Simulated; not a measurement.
Data:

```
Sn
1.0
    0.00000     3.29459     3.20248
    3.29459     0.00000     3.20248
    3.29459     3.29459     0.00000
Sn
2
Direct
  0.00000   0.00000   0.00000
  0.25000   0.25000   0.25000
```

Calculation: PBE with spin-orbit coupling, rigid bands (plane waves, PAW). Condition of this run: uniaxial stress along [001] of 0.8 GPa (compression positive) (the target of the relaxation). Geometry: cell and atoms relaxed with PBEsol, then loaded as said.

### Question
Is this a good metal at this level?

### Answer
No. No gap shows, but few states lie at the Fermi level, as in a semimetal. This is grey tin (the diamond-type phase) under load, and unloaded grey tin is a zero-gap semimetal in experiment too. N(E_F) = 0.121 states/eV a cell at 300 K and the Drude plasma energy along the best axis is 1.27 eV, several times under that of a simple or noble metal.
